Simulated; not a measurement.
# Response to strain in ZnS

Base system: ZnS in the wurtzite structure (space group P6_3mc, No. 186; a = 3.845 Å, c = 6.306 Å). Axes: x lies along a and z along c of the hexagonal cell.

Strains are applied to the cell and any free atomic positions relax; under biaxial strain the out-of-plane vector relaxes too; under stress the whole cell relaxes.

All numbers come from PBE/PAW, no spin-orbit coupling, earlier PAW set.

Notes on the quantities. energy relative to the base: free energy F; electron mass: principal values; pressure: mean of the normal stresses, compression positive.

```csv
case,energy relative to the base,electron mass,pressure,band gap
base,0 meV/atom,"0.16, 0.18, 0.18 mₑ (at Γ)",0.00 GPa,2.07 eV
"biaxial strain −1.22 %, plane normal [001], relaxed out of plane",–,"0.15, 0.19, 0.19 mₑ (at Γ)",1.22 GPa,2.09 eV
"biaxial strain +1.14 %, plane normal [001], relaxed out of plane",–,"0.16, 0.17, 0.17 mₑ (at Γ)",-1.06 GPa,2.04 eV
uniaxial strain ε_xx = +1.40 %,+1.4 meV/atom,"0.16, 0.17, 0.18 mₑ (at Γ)",-0.93 GPa,2.00 eV
uniaxial strain ε_yy = −4.07 %,+13 meV/atom,"0.15, 0.18, 0.20 mₑ (at Γ)",3.05 GPa,2.09 eV
uniaxial strain ε_zz = +3.61 %,+11 meV/atom,"0.14, 0.18, 0.18 mₑ (at Γ)",-2.29 GPa,1.81 eV
tensor shear ε_yz = +3.50 %,+8.5 meV/atom,"0.16, 0.18, 0.18 mₑ (at Γ)",0.00 GPa,1.95 eV
tensor shear ε_yz = +3.54 %,+8.7 meV/atom,"0.16, 0.18, 0.18 mₑ (at Γ)",0.00 GPa,1.94 eV
"uniaxial stress, 2 GPa compression along x",+2.7 meV/atom,"0.15, 0.18, 0.19 mₑ (at Γ)",–,2.01 eV
"uniaxial stress, 3 GPa compression along z",+4.8 meV/atom,"0.17, 0.18, 0.18 mₑ (at Γ)",–,2.14 eV
```

Effective masses come from finite differences of ±0.01 Å⁻¹. Gaps are read on the SCF mesh and a high-symmetry path. Stability under load was not tested beyond the relaxation.
